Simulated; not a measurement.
The reference is PbZrO3 (space group R3c, No. 161; a hypothetical phase, not in the database extracts checked).

```
CELL_PARAMETERS angstrom
      2.92144     1.68669     4.80943
     -2.92144     1.68669     4.80943
      0.00000    -3.37338     4.80943
ATOMIC_POSITIONS crystal
  Pb 0.71491 0.71491 0.71491
  Pb 0.21491 0.21491 0.21491
  Zr 0.98503 0.98503 0.98503
  Zr 0.48503 0.48503 0.48503
  O  0.79266 0.26501 0.69211
  O  0.26501 0.69211 0.79266
  O  0.69211 0.79266 0.26501
  O  0.29266 0.19211 0.76501
  O  0.19211 0.76501 0.29266
  O  0.76501 0.29266 0.19211
```

Cartesian axes are those of the cell as printed.

Computed with DFT with PBEsol, PAW potentials and a 420 eV plane-wave cutoff, no spin-orbit coupling.

Now apply this change: an isotropic linear strain of +1.60 %; the atoms relax in the strained cell.

Problem. Predict the stress tensor and what it implies for the stiffness.

Solution. Stress of the strained cell less that of the base (GPa, compression positive):
```
  -4.44    0.00    0.00
   0.00   -4.44    0.00
   0.00    0.00   -2.87
```

Then B = −ΔP/(ΔV/V₀) with ΔV/V₀ = 0.0488 gives secant stiffness values (nonlinear terms included at this strain): B (at held cell shape, above the free-shape value) ≈ 80 GPa.

As a check, the harmonic strain energy −½ V₀ Δσ:ε is 8.3 meV/atom; the computed energy rise is 9.6 meV/atom.

No phonon test of stability was made.
